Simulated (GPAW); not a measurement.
Input and output of a self-consistent single point for InP (R3m, 2 atoms in the cell) (GPAW).

Method: LDA (Perdew-Wang 92), GPAW PAW datasets LDA (gpaw-data 1.0.1) (plane waves; GPAW 25.7.0).

```
InP
1.0
    0.00000     2.92619     2.92619
    2.92619     0.00000     2.92619
    2.92619     2.92619     0.00000
In P
1 1
Direct
  0.00493   0.00493   0.00493
  0.25000   0.25000   0.25000
```

Reference input (self-consistent single point, DFT LDA (Perdew-Wang 92), plane waves, GPAW PAW datasets LDA (gpaw-data 1.0.1)): mode = pw; ecut = 550 eV; xc = LDA; kpts = 5 5 5; mesh shift (steps) = 0 0 0; occupations.name = fermi-dirac; occupations.width = 0.02 eV; nbands = -4; convergence.density = 1e-05 e/electron; convergence.bands = -2; symmetry.symmorphic = false; symmetry.tolerance = 0.0005. This run's input differs from it in these lines:

```diff
@@ -14,3 +14,3 @@
             xc='LDA',
-            kpts=(5, 5, 5),
+            kpts=(10, 10, 10),
             occupations={'name': 'fermi-dirac', 'width': 0.02},
```

The program printed (abridged):

```
     iter     time        total  log10-change:
                         energy   eigst   dens
iter:   1 --:--:--   -10.259683   +0.69
iter:   2 --:--:--   -10.197119   -0.56  -1.14
iter:   3 --:--:--    -9.915561   -1.19  -1.17
iter:   4 --:--:--    -9.912379   -2.46  -1.54
iter:   5 --:--:--    -9.910325c  -2.54  -1.56
iter:   6 --:--:--    -9.899662   -3.00  -2.08
iter:   7 --:--:--    -9.900155   -4.27  -2.60
iter:   8 --:--:--    -9.899220c  -3.66  -2.51
iter:   9 --:--:--    -9.899220c  -5.08  -3.32
iter:  10 --:--:--    -9.899085c  -5.13  -3.39
iter:  11 --:--:--    -9.899076c  -5.64  -3.64
iter:  12 --:--:--    -9.899076c  -6.96  -4.08
iter:  13 --:--:--    -9.899076c  -7.60c -4.15
iter:  14 --:--:--    -9.899076c  -7.96c -4.17
iter:  15 --:--:--    -9.899076c  -8.70c -4.17
iter:  16 --:--:--    -9.899076c  -6.80  -4.18
iter:  17 --:--:--    -9.899076c  -8.00c -4.55
iter:  18 --:--:--    -9.899076c  -8.43c -4.69
iter:  19 --:--:--    -9.899076c  -9.30c -4.72
iter:  20 --:--:--    -9.899076c  -7.73c -4.80
iter:  21 --:--:--    -9.899076c  -8.72c -5.28c
Converged after 21 iterations.

Dipole moment: (-3.468736, -3.468736, -3.468736) |e|*Ang

Energy contributions relative to reference atoms: (reference = -169106.896229)

Kinetic:        +19.468679
Potential:      -17.946537
External:        +0.000000
XC:             -11.529220
Entropy (-ST):   -0.000000
Local:           +0.108003
SIC:             +0.000000
--------------------------
Free energy:     -9.899076
Extrapolated:    -9.899076

Showing only first 2 kpts
 Kpt  Band  Eigenvalues  Occupancy
  0     7      4.43050    2.00000
  0     8      4.54954    2.00000
  0     9      6.14195    0.00000
  0    10      8.42883    0.00000

  1     7      4.73606    2.00000
  1     8      4.73606    2.00000
  1     9      5.60692    0.00000
  1    10      8.67359    0.00000

Fermi level: 5.12728

Gap: 0.871 eV
Transition (v -> c):
  (s=0, k=1, n=8, [0.05, 0.05, 0.05]) -> (s=0, k=1, n=9, [0.05, 0.05, 0.05])
No difference between direct/indirect transitions
Energy (eV): -9.899076

Forces in eV/Ang:
  0 In   -0.25127   -0.25127   -0.25127
  1 P     0.25124    0.25124    0.25124

Stress tensor:
     0.007673    -0.004807    -0.004807
    -0.004807     0.007673    -0.004807
    -0.004807    -0.004807     0.007673
Stress (GPa, Voigt): [ 1.2293  1.2293  1.2293 -0.7701 -0.7701 -0.7701]
```

The run converged in 21 iterations. GPAW prints stress with tension positive. Against the reference run the free energy drops by 20.4 meV/atom, the pressure moves little (-1.21 to -1.23 GPa), the largest force moves little (0.437 to 0.435 eV/Å) and the gap on the mesh goes from 0.440 to 0.871 eV.

The starting cell has typed, rounded lattice constants, without a prior relaxation at this level. Its lattice was rescaled by up to half a per cent. One atom was moved a little off its site on purpose. With even counts, GPAW's default mesh is shifted by half a step and misses Γ, where the 5 × 5 × 5 mesh finds the direct gap of 0.440 eV. The 0.871 eV is thus the smallest gap on the shifted mesh, not the gap of the crystal, and its rise is no sign of convergence.

Cost on one core of a shared machine: roughly 70 s.
